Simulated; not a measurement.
TaRu₃ (Pm-3m), PBEsol, DFPT electron-phonon coupling, linearised Boltzmann equation: phonon-limited resistivity 12.2 μΩ·cm at 300 K, 16.6 μΩ·cm at 400 K, current-weighted mean free path 5.2 nm, Drude plasma energy 7.94 eV.

Estimate the electronic thermal conductivity at 300 K by the Wiedemann-Franz law (L₀ = 2.44×10⁻⁸ W·Ω/K²).

L₀T/ρ = 2.44×10⁻⁸ × 300/(12.2×10⁻⁸) = 60.0 W/(m·K). Inelastic scattering puts the true Lorenz number somewhat under L₀ near and below the Debye temperature.

What temperature coefficient of resistance follows, and how does it compare with 1/T?

(ρ₄₀₀ − ρ₃₀₀)/(100 K × ρ₃₀₀) = 3.61×10⁻³ K⁻¹, against 1/T = 3.33×10⁻³ K⁻¹ for a resistivity proportional to T. It lies higher because phonons are still being populated at 300 K; impurities would add a constant and lower it.

Estimate the resistivity of a 40 nm square wire with diffuse walls from ρ ≈ ρ₀(1 + 3ℓ/4d).

1 + 0.75 × 5.2/40 = 1.10, so ρ ≈ 13.4 μΩ·cm and a line 1 μm long has 83.7 Ω. The formula is the free-electron limit for d well above ℓ; grain boundaries add to it.

A metal at this level (no band gap). Only scattering by harmonic phonons is included (no impurities, grain boundaries, electron-electron scattering or thermal expansion). Spin-orbit coupling is left out, which matters with elements this heavy. Halving the electron mesh (24x24x24) moves the resistivity by up to 2 % at 300 K, the mean free path by up to 3 %. Smearing 0.20 eV; phonons on a 4x4x4 q mesh, which this run doesn't test.

Computed structure with no diffraction record at hand here (it may be known, metastable or hypothetical): TaRu3 (Pm-3m).
